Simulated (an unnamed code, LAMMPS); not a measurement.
## Σ51 (1 1 10) [1-10] symmetric tilt, annealed from start 1, in Ge (diamond structure)

Cell 41.14 × 16.29 × 26.44 Å, Ge720, 720 atoms. Prepared with Tersoff's 1989 multicomponent potential (SiCGe.tersoff) (LAMMPS): 40 ps at 1300 K, cooling over 40 ps and minimisation with the cell free along the normal, at the potential's lattice parameter; then scaled to the PBE one. 

That structure was relaxed on with PBE, support functions at accuracy medium on the grid of 370 eV (unnamed code). Basis: localised support functions (accuracy medium) on a full density matrix. k-points: zone centre alone; occupations: Fermi-Dirac, 0.020 eV; spin polarisation not allowed. Spin-orbit coupling is left out.

Geometry partly relaxed: the largest remaining force component is 0.306 eV/Å.

Q: What does DFT change in the classical structure?

A: The energy falls by 10.5 meV an atom over 14 steps; atoms move by 0.129 Å root mean square, 1.04 Å at most.
```csv
quantity,classical minimum,after DFT steps
3-fold atoms (%),0.4,0.1
4-fold atoms (%),95.8,94.2
5-fold atoms (%),3.8,5.7
spread of bond angles (°),9.3,10.1
```
